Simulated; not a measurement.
**(ZnSe)2/(HgS)4 zinc blende (110) superlattice on HgS (HgS held in this type, which need not be the stable form)**

A (110) superlattice of 2 layers of ZnSe and 4 of HgS (both in the zinc blende type), in-plane lattice that of HgS; the cell holds Zn2Se2Hg4S4 (HgS held in this type, which need not be the stable form).

Method: PBE (plane waves to 420 eV, PAW). Scalar-relativistic, without spin–orbit coupling; with elements this heavy it can move edges by tenths of an eV. Its k-point mesh 7×5×3, Fermi–Dirac width 0.01 eV.

- period: 12.35 Å
- in-plane lattice vector: 4.237 Å
- strain of bulk ZnSe held on this lattice, in plane and along the normal: +4.53 and +4.49 %, then -2.64 %
- PBE gap of the superlattice over the mesh and listed points off it: under 0.05 eV

```yaml
crystal:
  lattice:
    - [4.23747, 0.00000, 0.00000]
    - [0.00000, 5.98996, 0.00000]
    - [0.00000, 0.00000, 12.34844]
  atoms:
    - { symbol: Zn, position: [0.00000, 0.98110, 0.99590] }
    - { symbol: Se, position: [0.50000, 0.21547, 0.00518] }
    - { symbol: Zn, position: [0.50000, 0.48110, 0.16206] }
    - { symbol: Se, position: [0.00000, 0.71547, 0.15278] }
    - { symbol: Hg, position: [0.00000, 0.00786, 0.31951] }
    - { symbol: S, position: [0.50000, 0.26377, 0.32039] }
    - { symbol: Hg, position: [0.50000, 0.51641, 0.49213] }
    - { symbol: S, position: [0.00000, 0.76539, 0.49453] }
    - { symbol: Hg, position: [0.00000, 0.01641, 0.66583] }
    - { symbol: S, position: [0.50000, 0.26539, 0.66343] }
    - { symbol: Hg, position: [0.50000, 0.50786, 0.83845] }
    - { symbol: S, position: [0.00000, 0.76377, 0.83757] }
```
